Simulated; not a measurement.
We consider antifluorite Na2S, described by PBE-D3(BJ) (plane waves, PAW).

Numerical settings: plane-wave cutoff 520 eV, 10×10×10 k mesh, Fermi–Dirac smearing 0.01 eV, scalar-relativistic PAW data made under PBE.

Cell (relaxed at this level):

```cif
data_Na2S
_chemical_formula_sum 'Na2 S1'
_space_group_name_H-M_alt 'P 1'
_space_group_IT_number 1
_cell_length_a 4.55417
_cell_length_b 4.55417
_cell_length_c 4.55417
_cell_angle_alpha 60.000
_cell_angle_beta 60.000
_cell_angle_gamma 60.000
loop_
_space_group_symop_operation_xyz
  'x, y, z'
loop_
_atom_site_label
_atom_site_type_symbol
_atom_site_fract_x
_atom_site_fract_y
_atom_site_fract_z
_atom_site_occupancy
Na1 Na 0.25000 0.25000 0.25000 1
Na2 Na 0.75000 0.75000 0.75000 1
S1 S 0.00000 0.00000 0.00000 1
```

Problem. Predict the bulk modulus B0, band gap and pressure derivative B′ of the bulk modulus.

Solution. 
- bulk modulus B0 = 31.9 GPa
- band gap = 2.64 eV (direct)
- pressure derivative B′ of the bulk modulus = 4.3

The computed numbers hold no vibrational or temperature effects.
